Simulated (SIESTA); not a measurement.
**One base run on MoPbO₃ (Pm-3m, 5 atoms in the cell) and variants with one or two settings moved**

```yaml
crystal:
  lattice:
    - [4.20572, 0.00000, 0.00000]
    - [0.00000, 4.20572, 0.00000]
    - [0.00000, 0.00000, 4.20572]
  atoms:
    - { symbol: Mo, position: [0.50000, 0.50000, 0.50000], spin: 2.0 }
    - { symbol: Pb, position: [0.00000, 0.00000, 0.00000] }
    - { symbol: O, position: [0.50000, 0.50000, 0.00000] }
    - { symbol: O, position: [0.00000, 0.50000, 0.50000] }
    - { symbol: O, position: [0.50000, 0.00000, 0.50000] }
```
(The spins are starting values, not results.)

Base run A: GGA PBEsol+U, numerical atomic orbitals DZP, PseudoDojo PBEsol standard norm-conserving potentials (rewritten from UPF to PSML) in SIESTA, self-consistent single point.

Its settings: XC.functional = GGA; XC.authors = PBEsol; potentials = PseudoDojo PBEsol standard; PAO.BasisSize = DZP; PAO.EnergyShift = 0.005 Ry; MeshCutoff = 400 Ry; kgrid.MonkhorstPack = 6 6 6; OccupationFunction = MP; OccupationMPOrder = 0; ElectronicTemperature = 2320.9 K; Spin = polarized; DM.InitSpin = [1 +2.00, 2 +0.00, 3 +0.00, 4 +0.00, 5 +0.00]; DFTU.ProjectorGenerationMethod = 2; DFTU.CutoffNorm = 0.9; DFTU.FirstIteration = true; DFTU.proj = [Mo 1, n=4 2, 4.38 0.00, 0.00 0.00]; MaxSCFIterations = 150; SCF.Mixer.Method = Pulay; SCF.Mixer.Weight = 0.1; SCF.Mixer.History = 8.

The starting cell comes from a database of computed structures (which also holds hypothetical and non-ambient phases and stackings), without a prior relaxation at this level. Its lattice was rescaled by a random factor within 2.5 % of one. With one magnetic atom in the cell only a parallel order is possible. With U or open f shells several self-consistent states can exist. Values carry the incompleteness of an atom-centred basis. In the base run, with a pressure of about -16 GPa the cell is away from its equilibrium volume at this level.

ΔF is the free energy per atom less that of run A. 

Runs:
- B: DFTU.proj: [Mo 1, n=4 2, 4.38 0.00, 0.00 0.00] → [Mo 1, n=4 2, 4.00 0.00, 0.00 0.00]
- C: lattice scaled by 1.015
- D: SCF.DM.Tolerance: 1.0E-05 → default; SCF.DM.Converge: default → false; SCF.H.Converge: default → false; SCF.FreeE.Converge: default → true; SCF.FreeE.Tolerance: default → 1.0E-05 eV
- E: MaxSCFIterations: 150 → 300; SCF.Mixer.Weight: 0.1 → 0.5

```csv
run,ΔF (meV/atom),pressure (GPa),size of the net moment (μB/atom),Hubbard energy (eV/atom)
A,0.00,-16.18,0.40,0.787
B,-68.8,-16.56,0.40,0.729
C,77.6,-20.04,0.40,0.767
D,0.00,-16.18,0.40,0.787
E,0.00,-16.18,0.40,0.787
```

Run C against A: The free energy goes up by 77.6 meV/atom, the pressure goes from -16.18 to -20.04 GPa and the size of the net moment stays at 0.40 μB/atom.

Run B against A: The free energy goes down by 68.8 meV/atom, the pressure goes from -16.18 to -16.56 GPa and the size of the net moment stays at 0.40 μB/atom.

Run D against A: The free energy hardly moves (within 1 meV/atom), the pressure stays at -16.18 GPa and the size of the net moment stays at 0.40 μB/atom.
